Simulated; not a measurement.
# Dielectric-response calculation of a sheet of SnS2 (3 atoms in the cell) at several settings

```yaml
crystal:
  lattice:
    - [3.61142, 0.00000, 0.00000]
    - [-1.80571, 3.12758, 0.00000]
    - [0.00000, 0.00000, 16.93630]
  atoms:
    - { symbol: Sn, position: [0.99604, 0.99746, 0.49713] }
    - { symbol: S, position: [0.34123, 0.68403, 0.58537] }
    - { symbol: S, position: [0.66273, 0.31851, 0.41750] }
```

Base: PBE. Its settings: basis.ecutwfc = 30.9 Ry; kpoints.mp_grid.grid = 6 6 1; hamiltonian.xc = pbe; hamiltonian.pseudopotentials = {kind: paw} (the program's default PAW files); scf.occupations.method = cold; scf.occupations.width = 0.0147 Ry.

Each line gives the change from the base single point and the result:

- scf.occupations.method: cold → fixed; scf.occupations.width: 0.0147 Ry → default; dielectric: default → true: ε∞ (xx, yy, zz) of the cell with its vacuum 3.36, 3.36, 1.38; Born charges (mean of the diagonal, e) Sn 3.40, S -1.72, S -1.67.
- kpoints.mp_grid.grid: 6 6 1 → 5 5 1; scf.occupations.method: cold → fixed; scf.occupations.width: 0.0147 Ry → default; dielectric: default → true: ε∞ (xx, yy, zz) of the cell with its vacuum 3.36, 3.36, 1.38; Born charges (mean of the diagonal, e) Sn 3.40, S -1.72, S -1.67.

The starting cell was generated: these elements placed on a structure prototype, without a prior relaxation; it need not be a known phase or ordering of this composition. Its atoms were displaced at random. In the base run, forces exceed 1 eV/Å.

The response belongs to this unrelaxed cell. The grid listed is that of the ground state; the program solved the response on a denser mesh of its own (10×10×2 in the 6 6 1 run, and as many k-points in the 5 5 1 run). The agreement of the two lines therefore doesn't show that a response solved on 5 5 1 itself would be converged.

Left out of this page: 1 run of the series stopped by limits of time or memory.

Keys are those of the program.
